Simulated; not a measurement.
Consider ZrN in the rock salt structure (space group Fm-3m, No. 225; a = 4.595 Å).

(Cell as relaxed with PBE.)

Levels (PAW, earlier PAW set): PBE (420 eV, no spin-orbit coupling); r2SCAN (500 eV, no spin-orbit coupling).

Each level relaxes its own structure.

```csv
quantity,PBE,r2SCAN
volume per atom,12.13 Å³,___
lattice parameter a,459.5 pm,___
band gap,zero,___
```

Q: What does r2SCAN give?

A: 
- volume per atom, r2SCAN: 12.06 Å³
- lattice parameter a, r2SCAN: 458.6 pm
- band gap, r2SCAN: zero

PBE's volume per atom lies 0.07 Å³ above r2SCAN's (0.6 %); PBE's lattice parameter a lies 0.9 pm above r2SCAN's (0.2 %); the two agree on the band gap. Neither level is exact; r2SCAN is the comparison here, not a measurement.

Whether these cells are dynamically stable was not tested. The final runs are not spin-polarised. An odd electron count without spin: ZrN.
